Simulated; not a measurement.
The reference is LaBr$_{3}$ in the ReO3 type structure (space group Pm-3m, No. 221; a = 5.885 Å; a hypothetical phase, not in the database extracts checked).

(Cell as relaxed with PBE.)

Levels (PAW): PBE (420 eV, no spin-orbit coupling); PBEsol (420 eV, without spin-orbit coupling).

Each level relaxes its own structure.

```json
[
 {"base": "volume per atom", "PBE": "50.96 Å³", "PBEsol": "48.85 Å³"},
 {"base": "lattice parameter a", "PBE": "5.885 Å", "PBEsol": "5.803 Å"},
 {"base": "band gap", "PBE": "3.38 eV", "PBEsol": "3.52 eV"}
]
```

One thing is altered: every lattice vector is shortened by 2.94 %; the atoms relax in the strained cell.

```json
[
 {"quantity": "valley order (the lowest conduction-band minima on the path, energy above the VBM, named in the base's zone)", "PBE": "Γ 3.63 eV; R along ⟨111⟩ 3.84 eV; M along ⟨110⟩ 3.84 eV", "PBEsol": "…"},
 {"quantity": "shift of the gap caused by the change", "PBE": "+0.25 eV", "PBEsol": "…"},
 {"quantity": "energy relative to the base (free energy F)", "PBE": "+34 meV/atom", "PBEsol": "…"}
]
```

### Question
Predict the PBEsol column.

### Answer

- valley order (the lowest conduction-band minima on the path, energy above the VBM, named in the base's zone), PBEsol: Γ 3.54 eV; R along ⟨111⟩ 4.04 eV
- shift of the gap caused by the change, PBEsol: +0.02 eV
- energy relative to the base (free energy F), PBEsol: +36 meV/atom

Both levels put the Γ valley lowest, with R above it; PBE's shift of the gap caused by the change lies 0.223 eV above PBEsol's; PBE's energy relative to the base lies 2.4 meV/atom below PBEsol's. Neither level is exact; PBEsol is the comparison here, not a measurement.

Whether these cells are dynamically stable was not tested.
